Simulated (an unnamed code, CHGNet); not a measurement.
For ZrSiO4 (I4₁/amd, No. 141), the machine-learned potential CHGNet-r²SCAN (trained on r²SCAN data) gives:

| Property | Value |
|---|---|
| lattice parameter a | 6.610 Å |
| c axis length | 6.006 Å |

Question: What does r²SCAN (PAW; the unnamed code) give for the same quantities?

Answer: 
- lattice constant a: 6.623 Å (increases by 0.2 %)
- lattice parameter c: 5.989 Å (falls by 0.3 %)

Changes are worked out from the printed values.

Unless a cell is named, each level is at its own relaxed cell (CHGNet-r²SCAN 10.93, r²SCAN 10.95 Å³/atom).

The unnamed code's density-functional and Hartree–Fock values are scalar-relativistic unless marked +SOC, with PAW data made under PBE.
